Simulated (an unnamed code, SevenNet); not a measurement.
How the lattice parameter c of NiAs-type CoSb moves with the method

No measured value is used here.

```json
[
 {"level (code)": "SevenNet-0", "value (Å)": "5.214"},
 {"level (code)": "LDA (unnamed code)", "value (Å)": "5.081"},
 {"level (code)": "PBE (unnamed code)", "value (Å)": "5.194"},
 {"level (code)": "PBEsol (unnamed code)", "value (Å)": "5.119"},
 {"level (code)": "r²SCAN (unnamed code)", "value (Å)": "5.154"},
 {"level (code)": "r²SCAN+SOC (unnamed code)", "value (Å)": "5.155"},
 {"level (code)": "B3LYP (VWN-RPA form) (unnamed code)", "value (Å)": "5.268"},
 {"level (code)": "r²SCAN0 (unnamed code)", "value (Å)": "5.143"},
 {"level (code)": "Hartree–Fock (unnamed code)", "value (Å)": "5.910"}
]
```

The crystal itself was run without spin with LDA, PBE, PBEsol, r²SCAN, B3LYP (VWN-RPA form), r²SCAN0, Hartree–Fock; a magnetic state was not tried in these runs. B3LYP (VWN-RPA form), r²SCAN0, Hartree–Fock: the run has no spin polarisation, so it can have missed a magnetic state. Cutoffs and k meshes differ between the levels. The unnamed code's density-functional and Hartree–Fock values are scalar-relativistic unless marked +SOC, with PAW data made under PBE.

Machine-learned potentials (SevenNet-0) are trained on DFT data: a solid inside that data is no test of them.

The unnamed code is a quantum-chemistry and plane-wave program.
